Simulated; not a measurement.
An input (PBEsol, no SOC):

Input:
```yaml
crystal:
  lattice:
    - [-2.460659249, 2.3975435102, 2.3955902185]
    - [2.4367314254, -2.479825924, 2.4539448087]
    - [2.5070499274, 2.5262166025, -2.4778726323]
  atoms:
    - { symbol: Ba, position: [0, 0, 0] }
basis: { ecutwfc: 420, ecutrho_ratio: 4, xc_grid: 2, fft_grid_basis: typed }
kpoints: { mp_grid: { grid: [19, 19, 19] } }
hamiltonian:
  xc: pbesol
  dispersion: none
  pseudopotentials: { kind: paw }
scf: { occupations: { method: fermi_dirac, width: 0.1 }, convergence: { dr2_threshold: 0.0000000001 } }
relax: { f_tol: 0.005, max_steps: 50 }
output: { forces: true, stress: true }
checkpoint: { write: state.ck, write_every: 1000 }
```

Which symmetry and how many k-points will the program report, and about how many plane waves at Γ?

Space group P-1 (ITA 2) with 2 operations, k-points 3430 of 6859, and 1151 plane waves at Γ.

The cells carry an imposed strain or load. Whether these cells are dynamically stable was not tested. The cell was made from Ba in the bcc (W type) structure (space group Im-3m, No. 229) by this change: strain tensor (xx, yy, zz, yz, xz, xy) = (+1.24, +0.83, −0.69, −1.69, −0.49, +0.95) %.
